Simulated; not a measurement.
**Short convergence ladders for a (111) slab of SrF2 (cut from a parent of space group no. 225; 9 atoms in the cell)**

```
CELL_PARAMETERS angstrom
      4.08071     0.00000     0.00000
      2.04036     3.53400     0.00000
      0.00000     0.00000    22.32971
ATOMIC_POSITIONS crystal
  F  0.66667 0.66667 0.31348
  F  0.33333 0.33333 0.38809
  F  0.00000 0.00000 0.46270
  F  0.66667 0.66667 0.53730
  F  0.33333 0.33333 0.61191
  F  0.00000 0.00000 0.68652
  Sr 0.00000 0.00000 0.35079
  Sr 0.33333 0.33333 0.50000
  Sr 0.66667 0.66667 0.64921
```

Base method: PBE (plane waves, PAW).

Base settings: basis.ecutwfc = 420 eV; kpoints.mp_grid.grid = 6 6 1; hamiltonian.xc = pbe; hamiltonian.pseudopotentials = {kind: paw} (the program's default PAW files); scf.occupations.method = fermi_dirac; scf.occupations.width = 0.02 eV.

The count of work is k-points × plane waves × bands × iterations; it is no time. 

**The k-point mesh**

Only quantities that move along the ladder and can be compared are tabulated.

| kpoints.mp_grid.grid | free energy less the last step's (meV/atom) | largest difference of a force vector from the last step's (eV/Å) | gap on the mesh (eV) | count of work / last |
|---|---|---|---|---|
| 2 2 1 | 8.08 | 0.041 | 6.444 | 0.053 |
| 3 3 1 | 0.11 | 0.001 | 6.479 | 0.080 |
| 4 4 1 | -0.05 | 0.000 | 6.459 | 0.12 |
| 5 5 1 | 0.01 | 0.000 | 6.462 | 0.15 |
| 6 6 1 | -0.01 | 0.000 | 6.459 | 0.21 |
| 7 7 1 | -0.05 | 0.000 | 6.461 | 0.24 |
| 8 8 1 | -0.04 | 0.000 | 6.459 | 0.30 |
| 9 9 1 | -0.02 | 0.000 | 6.457 | 0.36 |
| 11 11 1 | 0.00 | 0.000 | 6.459 | 0.48 |
| 13 13 1 | 0.00 | 0.000 | 6.457 | 0.64 |
| 15 15 1 | 0.00 | 0.000 | 6.459 | 0.82 |
| 17 17 1 | 0.00 | 0.000 | 6.458 | 1.0 |

Coarsest kpoints.mp_grid.grid that holds the free energy within 2 meV/atom of the last step, with all finer ones: 3 3 1, at 0.080 of the last step's count of work; the step before is off by 8.1 meV/atom.

Coarsest kpoints.mp_grid.grid that holds the forces within 0.02 eV/Å of the last step, with all finer ones: 3 3 1, at 0.080 of the last step's count of work; the step before is off by 0.041 eV/Å.

**The depth of the slab**

On the (111) slab of SrF2 (cut from a parent of space group no. 225; 3 atoms in the cell), and deeper slabs.

Surface energy = (E_slab − N e_bulk)/2A, with e_bulk from the bulk crystal on its finest mesh (220 k-points); errors per atom of slab and bulk, whose meshes differ, grow with N. The bulk cell stands at 3.2 GPa at this level, so the slab is strained in the plane.

The mesh stays at the base's, so the ladder's end is converged at best in this setting alone.

Only quantities that move along the ladder and can be compared are tabulated.

| atoms | unrelaxed surface energy (J/m²) | gap on the mesh (eV) | count of work / last |
|---|---|---|---|
| 3 | 0.334 | 6.006 | 0.033 |
| 6 | 0.307 | 6.386 | 0.088 |
| 9 | 0.307 | 6.459 | 0.18 |
| 12 | 0.307 | 6.497 | 0.24 |
| 15 | 0.307 | 6.516 | 0.33 |
| 18 | 0.308 | 6.527 | 0.45 |
| 21 | 0.307 | 6.533 | 0.66 |
| 27 | 0.307 | 6.538 | 1.0 |

Smallest size that holds the unrelaxed surface energy within 0.01 J/m² of the last step, with all finer ones: 6, at 0.088 of the last step's count of work; the step before is off by 0.026 J/m².

Smallest size that holds the gap on the mesh within 0.05 eV of the last step, with all finer ones: 12, at 0.24 of the last step's count of work; the step before is off by 0.079 eV.

On the base run: the starting cell has typed, rounded lattice constants, without a prior relaxation at this level. The slab is cut from that crystal, and its faces are unrelaxed. Its lattice was rescaled by up to half a per cent. Spin polarisation is off, though cut faces can carry moments; a gap of a slab can lie between surface states.

Keys are those of the program.
